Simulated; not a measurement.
# BaS: pressure series

Consider BaS in the rock salt structure (space group Fm-3m, No. 225; a = 6.429 Å).

Cell and atoms are relaxed at each pressure.

The values are results of PBE, no spin-orbit coupling, not measurements.

Computed cases, in order: pressure −2 GPa; pressure −1 GPa; 0 GPa (base); pressure 0.3 GPa; pressure 0.7 GPa; pressure 1.5 GPa; pressure 3 GPa; pressure 5 GPa; pressure 7.5 GPa; pressure 10 GPa.

Task: Between which two neighbouring cases does the gap turn between direct and indirect?

Result: Between pressure 7.5 GPa (2.00 eV, indirect, Γ → X) and pressure 10 GPa (1.91 eV, direct at X). The whole series: pressure −2 GPa: 2.30 eV, indirect, Γ → X; pressure −1 GPa: 2.27 eV, indirect, Γ → X; 0 GPa (base): 2.23 eV, indirect, Γ → X; pressure 0.3 GPa: 2.22 eV, indirect, Γ → X; pressure 0.7 GPa: 2.21 eV, indirect, Γ → X; pressure 1.5 GPa: 2.18 eV, indirect, Γ → X; pressure 3 GPa: 2.14 eV, indirect, Γ → X; pressure 5 GPa: 2.07 eV, indirect, Γ → X; pressure 7.5 GPa: 2.00 eV, indirect, Γ → X; pressure 10 GPa: 1.91 eV, direct at X.

Load acts through the strain it causes; cell and atoms are relaxed under it. Stability against distortions was not tested. No other phases were tried under pressure.
